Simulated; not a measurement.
System: SnS (Cmcm, No. 63, 4 atoms in the cell; start mp-559676; a measured phase of this formula has another space group). Method: r²SCAN+rVV10 (PAW).

Numerical settings: plane-wave cutoff 560 eV, 10×10×8 k mesh (along the axes of the cell as run), Fermi–Dirac smearing 0.01 eV, scalar-relativistic PAW data made under PBE.

Cell (relaxed at this level):

```cif
data_S4Sn4
_chemical_formula_sum 'Sn4 S4'
_space_group_name_H-M_alt 'Cmcm'
_space_group_IT_number 63
_space_group_name_Hall '-C 2c 2'
_cell_length_a 4.06239
_cell_length_b 11.56772
_cell_length_c 4.06440
_cell_angle_alpha 90.000
_cell_angle_beta 90.000
_cell_angle_gamma 90.000
loop_
_atom_site_label
_atom_site_type_symbol
_atom_site_symmetry_multiplicity
_atom_site_Wyckoff_symbol
_atom_site_fract_x
_atom_site_fract_y
_atom_site_fract_z
_atom_site_occupancy
Sn1 Sn 4 c 0.00000 0.12504 0.75000 1
S1 S 4 c 0.00000 0.65241 0.25000 1
```
(The calculation used a cell of 4 atoms; values per cell refer to that cell.)

Question: Give the computed band gap and Γ–Γ gap.

Answer: 
band gap: 0.32 eV (on the SCF k mesh)
Γ–Γ gap: 4.44 eV

Note: the relaxation could not lower the start's symmetry, so the cell can be a saddle point above a distorted one.

Spin–orbit coupling is not included.

Static lattice: no zero-point or thermal effects.

A start named mp-… is a Materials Project structure, which need not be a measured phase.

The program is a quantum-chemistry and plane-wave code.
